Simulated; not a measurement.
WSe2: W → Pt

Start from WSe₂ in the 2H-MoS2 type structure (space group P6_3/mmc, No. 194; a = 3.300 Å, c = 13.147 Å; layered, stacked along the Cartesian z axis).

It is then changed as follows: Pt takes the place of W on all its sites, then cell and atoms are relaxed.

Computed with r2SCAN+rVV10 (PAW; 500 eV plane waves; no spin-orbit coupling), earlier PAW set. k-mesh 15×15×4 (Γ-centred); smearing 0.05 eV (Fermi–Dirac), for the changed cell.

| quantity | base | changed | shift |
|---|---|---|---|
| density | 9.16 g/cm³ | 9.34 g/cm³ | +0.18 g/cm³ |
| lattice parameter a | 3.300 Å | 3.591 Å | +0.291 Å |
| c/a ratio | 3.985 | 3.133 | -0.852 |
| space group | P6_3/mmc (No. 194) | P6_3/mmc (No. 194) | – |
| shortest interatomic distance | 2.530 Å | 2.554 Å | +0.0233 Å |
| band gap | 1.12 eV | zero | – |

Final structure:

```yaml
crystal:
  lattice:
    - [3.59054, 0.00000, 0.00000]
    - [-1.79527, 3.10950, 0.00000]
    - [0.00000, 0.00000, 11.24848]
  atoms:
    - { symbol: Pt, position: [0.33333, 0.66667, 0.25000] }
    - { symbol: Pt, position: [0.66667, 0.33333, 0.75000] }
    - { symbol: Se, position: [0.33333, 0.66667, 0.61745] }
    - { symbol: Se, position: [0.66667, 0.33333, 0.11745] }
    - { symbol: Se, position: [0.66667, 0.33333, 0.38255] }
    - { symbol: Se, position: [0.33333, 0.66667, 0.88255] }
```

Spin-orbit coupling, missing from the scalar runs, can matter with W. Stability against distortions was not tested. As relaxed here, PtSe2 is a hypothetical phase, not in the database extracts checked. All final runs are without spin polarisation. PtSe2 changed shape or symmetry markedly on relaxing and may have left the parent's structure type. PtSe2 has a high density of states at the Fermi level and may be magnetic at this level.
